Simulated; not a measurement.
Levels about the gap of amorphous silicon oxide (Si24O47) (71 atoms in a cell of 1088 Å³, 2.18 g/cm³; zone centre alone, so wide bands show as single levels with stretches between that a denser mesh fills), at the geometry that PBE relaxed, where it gives 0.0 GPa on a denser mesh. The participation number counts the atoms over which a state spreads; weights are charges in smoothed Voronoi cells. The levels come from a single point, so bond lengths are those of that geometry. Method of the levels: r2SCAN, scalar-relativistic without spin-orbit coupling. Sampling: the zone centre alone; Fermi-Dirac width 0.01 eV; collinear spin, started from moments on atoms (the moments died out). The usual formal charges leave 2 electrons over, so the level spacing at the Fermi energy parts defect or band states and needn't be the band gap. At PBE the levels at the filled edge of the gap are localised (band-tail or defect states), and the nearest spread-out levels lie 5.3 eV apart at the zone centre.

The cell was made by melting and quenching with the CHGNet potential and then relaxed with DFT. O atoms were pushed apart under 1.9 Å during the dynamics, to hinder bonds among them. The hot cell started wider than the set density and was brought back towards it in steps. It is the lowest in DFT energy of 2 quenches. It is a model cell: composition and starting density were chosen by hand, and all elements were melted together. No dispersion term was used. Its density started from a set value of 2.19 and ended at 2.18 g/cm³. Cooling (nominally 88 K/ps over its main leg) ran many orders faster than in experiment, which tends to leave more defects and strain. One small periodic cell is one sample of the glass; other quenches scatter about these values. Volume and shape were free in the relaxation. On a 2×2×2 Γ-centred mesh force components of up to 0.17 eV/Å stay, since the relaxation ran on the zone centre alone.

```json
[
 {"E - E(highest filled), eV": "-3.51", "filling": "filled", "spin": "up", "participation number": "3.5", "largest on": "O, 2 neighbours", "weight O": "0.94", "weight Si": "0.06"},
 {"E - E(highest filled), eV": "-3.44", "filling": "filled", "spin": "up", "participation number": "3.9", "largest on": "O, 2 neighbours", "weight O": "0.95", "weight Si": "0.05"},
 {"E - E(highest filled), eV": "-3.44", "filling": "filled", "spin": "dn", "participation number": "3.9", "largest on": "O, 2 neighbours", "weight O": "0.95", "weight Si": "0.05"},
 {"E - E(highest filled), eV": "-3.27", "filling": "filled", "spin": "dn", "participation number": "4.0", "largest on": "O, 2 neighbours", "weight O": "0.95", "weight Si": "0.05"},
 {"E - E(highest filled), eV": "-3.27", "filling": "filled", "spin": "up", "participation number": "4.0", "largest on": "O, 2 neighbours", "weight O": "0.95", "weight Si": "0.05"},
 {"E - E(highest filled), eV": "0.00", "filling": "filled", "spin": "dn", "participation number": "2.7", "largest on": "Si, 3 neighbours", "weight O": "0.35", "weight Si": "0.65"},
 {"E - E(highest filled), eV": "0.00", "filling": "filled", "spin": "up", "participation number": "2.7", "largest on": "Si, 3 neighbours", "weight O": "0.35", "weight Si": "0.65"},
 {"E - E(highest filled), eV": "1.93", "filling": "empty", "spin": "dn", "participation number": "41.1", "largest on": "Si, 4 neighbours", "weight O": "0.69", "weight Si": "0.31"},
 {"E - E(highest filled), eV": "1.93", "filling": "empty", "spin": "up", "participation number": "41.1", "largest on": "Si, 4 neighbours", "weight O": "0.69", "weight Si": "0.31"},
 {"E - E(highest filled), eV": "3.45", "filling": "empty", "spin": "dn", "participation number": "25.9", "largest on": "Si, 4 neighbours", "weight O": "0.61", "weight Si": "0.39"},
 {"E - E(highest filled), eV": "3.45", "filling": "empty", "spin": "up", "participation number": "25.9", "largest on": "Si, 4 neighbours", "weight O": "0.61", "weight Si": "0.39"},
 {"E - E(highest filled), eV": "3.48", "filling": "empty", "spin": "dn", "participation number": "31.0", "largest on": "Si, 4 neighbours", "weight O": "0.67", "weight Si": "0.33"},
 {"E - E(highest filled), eV": "3.48", "filling": "empty", "spin": "up", "participation number": "31.0", "largest on": "Si, 4 neighbours", "weight O": "0.67", "weight Si": "0.33"},
 {"E - E(highest filled), eV": "3.68", "filling": "empty", "spin": "up", "participation number": "23.0", "largest on": "Si, 4 neighbours", "weight O": "0.67", "weight Si": "0.33"}
]
```

Most localised among these is the filled level at +0.00 eV, on a Si atom, which has 3 neighbours (O 1.76 Å, O 1.76 Å, O 1.83 Å).
